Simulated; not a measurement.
Consider SiC in the wurtzite structure (space group P6_3mc, No. 186).

```xyz
4
Lattice="3.0919 0.0000 0.0000 -1.5460 2.6777 0.0000 0.0000 0.0000 5.0742" Properties=species:S:1:pos:R:3 pbc="T T T"
Si     1.5460     0.8926     0.0026
Si     0.0000     1.7851     2.5397
C      1.5460     0.8926     3.1698
C      0.0000     1.7851     0.6327
```

Cartesian axes are those of the cell as printed.

Level of theory: PBE (PAW, no SOC), earlier PAW set.

Before the change:

```
Quantity                                           Result
-----------------------------  --------------------------
Smallest direct gap                               3.95 eV
Electron mass                  0.27, 0.44, 0.44 mₑ (at K)
Shortest interatomic distance                  3.577 bohr
```

One thing is altered: biaxial strain −0.98 %, plane normal [001], relaxed out of plane (Cartesian); in-plane vectors clamped, the third vector and the atoms free.

### Question
How does this affect the smallest direct gap, electron mass, shortest interatomic distance and out-of-plane strain?

### Answer
The smallest direct gap grows by 0.126 eV (3.95 eV → 4.07 eV); the electron mass (principal values) goes from 0.27, 0.44, 0.44 mₑ (at K) to 0.27, 0.43, 0.43 mₑ (at K); the shortest interatomic distance falls by 0.026 bohr to 3.551 bohr; the out-of-plane strain is +0.19 %.

Masses are band curvatures over ±0.01 Å⁻¹ around the edge. Stability against distortions was not tested.
